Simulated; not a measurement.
Cost and result by functional for the adsorption energy of O on monolayer 1H WS2, one in a 3x3 cell, started at the site 'top S', in the program (plane waves, PAW). Single points on the PBE structure, on one kind of machine; costs are rough ratios of the slab run's core time (references not counted) to the cheapest single point. r2SCAN's cost holds its higher cutoff (500 against 420 eV). Differences are taken against r2SCAN for comparison alone: no measured value is at hand, so the table doesn't rank accuracy. The points keep PBE's geometry, so relaxation under RPBE and r2SCAN is left out.

Host crystal: monolayer 1H WS2, with a band gap (PBE, scalar-relativistic without spin-orbit coupling).

Model: 28-atom slab, 2x2x1 mesh, Fermi-Dirac 0.01 eV, dipole correction, 1 atoms held, the rest relaxed; held to the part of the start's symmetry that mesh and held atoms allow; spin-polarised, no spin-orbit, no U, no dispersion correction. The starting moment vanished. At the end it is bonded to S. In PBE it is, or lies within 0.03 eV of, the lowest of the starts that converged. These notes are the PBE run's. r2SCAN: The program's check for a lower electronic state was not made. Adsorption energies are against ½ O2(g). A negative adsorption energy means that the adsorbate is more stable on the surface than in its reference.

| functional | relative cost | adsorption energy (eV) | less r2SCAN (eV) |
|---|---|---|---|
| RPBE | 1 | -0.14 | 0.21 |
| r2SCAN | 2 | -0.35 | 0.00 |
| PBE (the relaxed run's value) | – | -0.33 | 0.02 |

The values span 0.21 eV, while the single points' costs differ by a factor of roughly 2. Differences are of unrounded values.

The program is a first-principles code.
